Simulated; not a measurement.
The starting structures come from a database of crystals and need not be the phases stable at ambient conditions.

 Where the default PAW files enter, the runs use the earlier of the program's two default sets.

Input:

```
FeS2
1.0
    3.37770     0.00000     0.00000
    0.00000     4.42562     0.00000
    0.00000     0.00000     5.39653
Fe S
2 4
Direct
  0.50000   0.50000   0.50000
  0.00000   0.00000   0.00000
  0.50000   0.70041   0.87818
  0.50000   0.29959   0.12182
  0.00000   0.20041   0.62182
  0.00000   0.79959   0.37818
```

Space group of this cell: Pnnm. The cell is taken as given; by PBEsol its mean pressure is -5.9 GPa.

Method: PBEsol (plane waves, PAW).

The current runs along the normal of the first two printed vectors; no spin-orbit coupling. Scaled by the factor s: the length along the current (ions clamped). Meshes 10×8×6 and 10×8 across the current in all rows.

```csv
s,mean pressure (GPa),slowest mid-gap decay constant κ (1/Å)
0.97,-0.5,0.261
1.00,-5.9,0.249
1.03,-9.9,?
```

Task: Take the slope of the slowest mid-gap decay constant κ against ln s from the two given rows, extrapolate to s = 1.03, and say what the run there gives.

Result: Slope = (0.261 − 0.249) / ln 0.97 = -0.394 1/Å. The line gives 0.249 + (-0.394) × ln 1.03 = 0.237 1/Å. The run gives 0.232 1/Å, 0.005 1/Å under the line, 46 % of the predicted step. κ is the smallest value on the points of the coarse 10×8 mesh across the current, so a miss this small may come partly from the mesh.
